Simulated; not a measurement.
A geometry from early in the relaxation of N on the 1x1 (111) surface of fcc Cu, one in a 2x1 cell, started at the site 'bridge Cu-Cu (span 2.6 Å)'.

```xyz
9
Lattice="5.1336 0.0000 0.0000 -1.2834 2.2229 0.0000 0.0000 0.0000 25.5000" Properties=species:S:1:pos:R:3 pbc="T T T"
Cu     0.0000     1.4819     9.6433
Cu     2.5668     1.4819     9.6433
Cu     1.2834     0.7410    11.7147
Cu     3.8502     0.7410    11.7147
Cu    -0.0019    -0.0011    13.7886
Cu     2.5713     0.0026    13.7955
Cu     0.0010     1.4825    15.8441
Cu     2.5707     1.4842    15.8972
N      0.6532     0.3771    17.3607
```

Model: 9-atom slab, 6.2 Å thick at the start under the adsorbate (thin: gaps and levels are the slab's own), 6x12x1 mesh, Fermi-Dirac 0.1 eV, dipole correction, one frame; symmetry of the start imposed; spin-polarised, no spin-orbit, no U, no dispersion correction.

Which of the free atoms feel forces over three tenths of the largest in PBE, and what are they? Held atoms (counted from 1): 1, 2, 3, 4.



| atom | Fx (eV/Å) | Fy | Fz |
|---|---|---|---|
| N9 | 0.05 | 0.03 | -2.10 |
| Cu7 | -0.05 | -0.03 | 1.80 |
